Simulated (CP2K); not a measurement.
Worked example: zone-centre phonon calculation of SrCl2 (Fm-3m, 3 atoms in the cell) in CP2K.

Method of the run: CP2K 2026.2 with LDA (Pade form), GPW, DZVP-MOLOPT-SR-GTH basis, GTH-PADE potentials (GTH_POTENTIALS).

```
CELL_PARAMETERS angstrom
      4.94939     0.00000     0.00000
      2.47469     4.28629     0.00000
      2.47469     1.42877     4.04116
ATOMIC_POSITIONS crystal
  Sr 0.00000 0.00000 0.00000
  Cl 0.75000 0.75000 0.75000
  Cl 0.25000 0.25000 0.25000
```

Reference input (self-consistent single point, DFT LDA (Pade form), GPW, DZVP-MOLOPT-SR-GTH basis, GTH-PADE potentials (GTH_POTENTIALS)): CUTOFF = 500 Ry; REL_CUTOFF = 60 Ry; SMEAR/METHOD = FERMI_DIRAC; ELECTRONIC_TEMPERATURE = 116.05 K; KPOINTS/SCHEME = MONKHORST-PACK 8 8 8; GAMMA_CENTERED = T; XC_FUNCTIONAL = PADE; Sr/BASIS_SET = DZVP-MOLOPT-SR-GTH; Sr/POTENTIAL = GTH-PADE-q10; Cl/BASIS_SET = DZVP-MOLOPT-SR-GTH; Cl/POTENTIAL = GTH-PADE-q7; METHOD = GPW. This run's input differs from it in these lines:

```diff
@@ -2,3 +2,3 @@
   PROJECT bulk
-  RUN_TYPE ENERGY_FORCE
+  RUN_TYPE VIBRATIONAL_ANALYSIS
   PRINT_LEVEL MEDIUM
@@ -7,3 +7,2 @@
   METHOD Quickstep
-  STRESS_TENSOR ANALYTICAL
   &DFT
@@ -14,2 +13,3 @@
       EPS_DEFAULT 1E-11
+      EXTRAPOLATION USE_GUESS
     &END QS
@@ -22,3 +22,3 @@
       SCF_GUESS ATOMIC
-      EPS_SCF 1E-6
+      EPS_SCF 1E-8
       MAX_SCF 100
@@ -48,12 +48,2 @@
     &PRINT
-      &MO
-        EIGENVALUES T
-        OCCUPATION_NUMBERS T
-        NDIGITS 8
-        FILENAME mo
-        &EACH
-          QS_SCF 0
-        &END EACH
-        ADD_LAST NUMERIC
-      &END MO
       &MULLIKEN ON
@@ -86,6 +76,13 @@
     &END FORCES
-    &STRESS_TENSOR ON
-    &END STRESS_TENSOR
   &END PRINT
 &END FORCE_EVAL
+&VIBRATIONAL_ANALYSIS
+  DX 0.01
+  FULLY_PERIODIC T
+  NPROC_REP 1
+  &PRINT
+    &PROGRAM_RUN_INFO ON
+    &END PROGRAM_RUN_INFO
+  &END PRINT
+&END VIBRATIONAL_ANALYSIS
```

Output (repeated stretches shortened):

```
 GLOBAL| Method name                                                        CP2K
 GLOBAL| Project name                                                       bulk
 GLOBAL| Run type                                           VIBRATIONAL_ANALYSIS

 CELL| Volume [angstrom^3]:                                            85.731258
   [... lines left out ...]
     1 Sr  -6.036765E-03  1.531416E-11 -2.093657E-11  3.099357E-12
     2 Sr   2.486719E-01  1.291125E-06 -1.168209E-07  1.171107E-06
     3 Sr  -6.227494E-01  1.176834E-06  1.054230E-07 -1.287001E-06
     4 Cl   4.722072E-03  6.235337E-03  7.042336E-01  6.337369E-02
     5 Cl  -1.945263E-01 -4.763150E-01 -4.265546E-02  5.208690E-01
     6 Cl   4.871260E-01  5.225755E-01 -4.728230E-02  4.740034E-01
     7 Cl   4.722072E-03 -6.235337E-03 -7.042336E-01 -6.337369E-02
     8 Cl  -1.945206E-01  4.763106E-01  4.265586E-02 -5.208730E-01
     9 Cl   4.871283E-01 -5.225795E-01  4.728193E-02 -4.739990E-01

 VIB| Frequencies after removal of the rotations and translations

 VIB| Internal  Low frequencies ---
 VIB|  3.6413233E-01  3.6413366E-01  3.6414095E-01  6.0097469E-01  6.0097620E-01
 VIB|  6.0097741E-01

 VIB|                        NORMAL MODES - CARTESIAN DISPLACEMENTS
 VIB|
 VIB|                         1                    2                    3
 VIB|Frequency (cm^-1)  1.3243840781E+02    1.3243864887E+02    1.3243997396E+02
 VIB|Red.Masses (a.u.)  4.8320998361E+01    4.8320998361E+01    4.8320998361E+01
 VIB|Frc consts (a.u.)  3.2074156613E-02    3.2074273374E-02    3.2074915204E-02
  ATOM  EL               X     Y     Z       X     Y     Z       X     Y     Z
     1  Sr              0.11 -0.45 -0.18    0.49  0.10  0.04    0.00 -0.18  0.46
     2  Cl             -0.13  0.56  0.22   -0.60 -0.12 -0.04   -0.01  0.23 -0.57
     3  Cl             -0.13  0.56  0.22   -0.60 -0.12 -0.04   -0.01  0.23 -0.57

 VIB|                         4                    5                    6
 VIB|Frequency (cm^-1)  1.7014234680E+02    1.7014256081E+02    1.7014273184E+02
 VIB|Red.Masses (a.u.)  3.5453000000E+01    3.5453000000E+01    3.5453000000E+01
 VIB|Frc consts (a.u.)  3.8839110326E-02    3.8839208034E-02    3.8839286116E-02
  ATOM  EL               X     Y     Z       X     Y     Z       X     Y     Z
     1  Sr             -0.00 -0.00 -0.00   -0.00 -0.00  0.00    0.00  0.00 -0.00
     2  Cl             -0.01  0.48 -0.52    0.70 -0.04 -0.05    0.06  0.52  0.47
     3  Cl              0.01 -0.48  0.52   -0.70  0.04  0.05   -0.06 -0.52 -0.47
```

The first self-consistent cycle converged in 20 iterations; each displaced geometry then needs its own cycle.

Summary of the result:
Zone-centre optical frequencies (cm⁻¹; negative means imaginary), without LO–TO splitting: 132, 132, 132, 170, 170, 170. The three acoustic modes are left out. The modes at 132 are polar, so in the real crystal the longitudinal one lies higher near the zone centre.

The starting cell comes from a database of computed structures (which also holds hypothetical and non-ambient phases and stackings), without a prior relaxation at this level. Values carry the incompleteness of an atom-centred basis.

Cost on one core of a shared machine: roughly 6 min.
